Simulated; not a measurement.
Hops of point defects in fcc Al, with barriers counted from the start of each hop (the two ends can differ in energy; in row 3 the end lies 0.03 eV higher in PBE): PBE bands (plane waves to 420 eV, PAW, climbing-image NEB) beside the CHGNet universal potential on its own band (it has no charge state). Static nuclei, no finite-size correction. The rows are a random draw from the bands that converged and passed our checks of state and shape. Saddle orders were checked for a part of the study's bands only and are not shown. Vacancies start on their lattice site; split forms were not set up. Spin-orbit coupling is left out.

| Row | Defect | Route | Hop (Å) | Cell and PBE mesh | CHGNet k-points | PBE barrier x (eV) | CHGNet barrier y (eV) |
|---|---|---|---|---|---|---|---|
| 1 | Al vacancy, charge 0 | a nearby Al jumps into the vacancy | 2.78 | 32 sites, 4×4×4 shifted | none | 0.59 | 0.21 |
| 2 | interstitial O, charge 0 | O moves farthest | 2.02 | 32 sites, 3×3×3 shifted | none | 1.00 | 0.24 |
| 3 | Cu-vacancy pair (Cu on Al, Al vacant), charge 0 | a nearby Al jumps into the vacancy (Cu-vacancy distance between ideal sites 2.86 → 4.95 Å) | 2.80 | 32 sites, 4×4×4 shifted | none | 0.61 | 0.23 |
| 4 | Cu-vacancy pair (Cu on Al, Al vacant), charge 0 | Cu changes places with the vacancy (Cu-vacancy distance between ideal sites 2.86 Å throughout) | 2.97 | 32 sites, 4×4×4 shifted | none | 0.48 | 0.21 |
| 5 | Au-vacancy pair (Au on Al, Al vacant), charge 0 | Au changes places with the vacancy (Au-vacancy distance between ideal sites 2.86 Å throughout) | 2.71 | 32 sites, 3×3×3 shifted | none | 0.42 | 0.03 |
| 6 | Mo-vacancy pair (Mo on Al, Al vacant), charge 0 | a nearby Al jumps into the vacancy (Mo-vacancy distance between ideal sites 2.86 Å throughout) | 2.58 | 32 sites, 3×3×3 shifted | none | 0.39 | 0.10 |
| 7 | Cu-vacancy pair (Cu on Al, Al vacant), charge 0 | a nearby Al jumps into the vacancy (Cu-vacancy distance between ideal sites 2.86 → 5.72 Å) | 2.83 | 32 sites, 4×4×4 shifted | none | 0.59 | ? |

Problem. Fit a straight line y = a x + b to rows 1 to 6, predict row 7, and compare with the computed value.

Solution. Means: x̄ = 0.582, ȳ = 0.170 eV. Sums: Sxx = 0.249, Sxy = 0.063 eV². So a = Sxy/Sxx = 0.253 and b = ȳ − a x̄ = 0.023 eV, with a scatter of 0.07 eV about the line. Row 7: 0.253 × 0.59 + 0.023 ≈ 0.17 eV. The computed CHGNet value is 0.22 eV, +0.05 eV from the line, within the scatter. The line only summarises these rows of one host.
